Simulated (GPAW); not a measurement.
# Short convergence ladders for WSi₂ (I4mm, 3 atoms in the cell)

```yaml
crystal:
  lattice:
    - [-1.60018, 1.60018, 3.90326]
    - [1.60018, -1.60018, 3.90326]
    - [1.60018, 1.60018, -3.90326]
  atoms:
    - { symbol: Si, position: [0.67141, 0.67141, 0.00000] }
    - { symbol: Si, position: [0.33500, 0.33500, 0.00000] }
    - { symbol: W, position: [0.00000, 0.00000, 0.00000] }
```

Base method: PBE, GPAW PAW datasets PBE (gpaw-data 1.0.1) (plane waves; GPAW).

Base settings: mode = pw; ecut = 550 eV; xc = PBE; kpts = 7 7 7; mesh shift (steps) = 0 0 0; occupations.name = methfessel-paxton; occupations.width = 0.1 eV; occupations.order = 0; nbands = -11; symmetry.symmorphic = false.

The count of work is k-points × plane waves × bands × iterations; it is no time. Core times come from one kind of shared machine, to one figure; runs under 30 s give none.

**Shifted k-point meshes**

In this ladder: kpts_shift = 0.5 0.5 0.5.

Only quantities that move along the ladder and can be compared are tabulated.

| kpts | free energy less the last step's (meV/atom) | pressure (GPa) | largest difference of a force vector from the last step's (eV/Å) | count of work / last |
|---|---|---|---|---|
| 2 2 2 | 386.38 | 13.74 | 1.567 | 0.0078 |
| 4 4 4 | 26.32 | 7.04 | 0.207 | 0.025 |
| 6 6 6 | 0.62 | 6.46 | 0.014 | 0.052 |
| 8 8 8 | 0.97 | 6.44 | 0.021 | 0.10 |
| 17 17 17 | 0.00 | 6.45 | 0.000 | 1.0 |

Coarsest kpts that holds the free energy within 5 meV/atom of the last step, with all finer ones: 6 6 6, at 0.052 of the last step's count of work; the step before is off by 26 meV/atom.

Coarsest kpts that holds the forces within 0.01 eV/Å: not settled: the last two steps still differ by 0.021 eV/Å, over half the tolerance, so the ladder does not show it.

Coarsest kpts that holds the pressure within 0.2 GPa of the last step, with all finer ones: 6 6 6, at 0.052 of the last step's count of work; the step before is off by 0.59 GPa.

**The k-point mesh at a smearing width of 0.3 eV**

In this ladder: occupations.width = 0.3 eV.

Only quantities that move along the ladder and can be compared are tabulated.

| kpts | free energy less the last step's (meV/atom) | largest difference of a force vector from the last step's (eV/Å) | count of work / last | core time / last (rough) |
|---|---|---|---|---|
| 5 5 5 | 5.31 | 0.009 | 0.028 | – |
| 7 7 7 | -0.16 | 0.014 | 0.073 | – |
| 11 11 11 | 0.01 | 0.003 | 0.23 | 0.2 |
| 16 16 16 | -0.02 | 0.001 | 0.63 | 0.6 |
| 19 19 19 | 0.00 | 0.000 | 1.0 | 1 |

Coarsest kpts that holds the free energy within 0.5 meV/atom of the last step, with all finer ones: 7 7 7, at 0.073 of the last step's count of work; the step before is off by 5.3 meV/atom.

Coarsest kpts that holds the forces within 0.01 eV/Å of the last step, with all finer ones: 11 11 11, at 0.23 of the last step's count of work and about 0.2 of the last step's time; the step before is off by 0.014 eV/Å.

On the base run: the starting cell has typed, rounded lattice constants, without a prior relaxation at this level. Its lattice was rescaled by up to half a per cent. One atom was moved a little off its site on purpose. Spin polarisation is off. In the base run, with a pressure of about 6 GPa the cell is away from its equilibrium volume at this level.
